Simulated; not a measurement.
A structure of HfO2-1T on HfO2-1T (facing atoms over hollows or bridges) off equilibrium:

```xyz
6
Lattice="3.2421 0.0000 0.0000 -1.6211 2.8077 0.0000 0.0000 0.0000 25.9100" Properties=species:S:1:pos:R:3 pbc="T T T"
O      1.6210     0.9359     9.0000
Hf     0.0000     0.0000    10.2025
O      0.0000     1.8718    11.4050
O      0.0000     0.0000    14.5050
Hf     0.0000     1.8718    15.7075
O      1.6210     0.9359    16.9100
```

Method: PBE+D3(BJ) (plane waves to 420 eV, PAW). No spin–orbit coupling. Its k-point mesh 12×12×1, Fermi–Dirac width 0.01 eV. A dipole correction is on.

Q: What forces act on the atoms (eV/Å, in the order given)?

A: 
| atom | Fx | Fy | Fz |
|---|---|---|---|
| O1 | 0.000 | 0.000 | 3.408 |
| Hf2 | 0.000 | 0.000 | 0.067 |
| O3 | 0.000 | 0.000 | -3.390 |
| O4 | 0.000 | 0.000 | 3.390 |
| Hf5 | 0.000 | 0.000 | -0.067 |
| O6 | 0.000 | 0.000 | -3.408 |
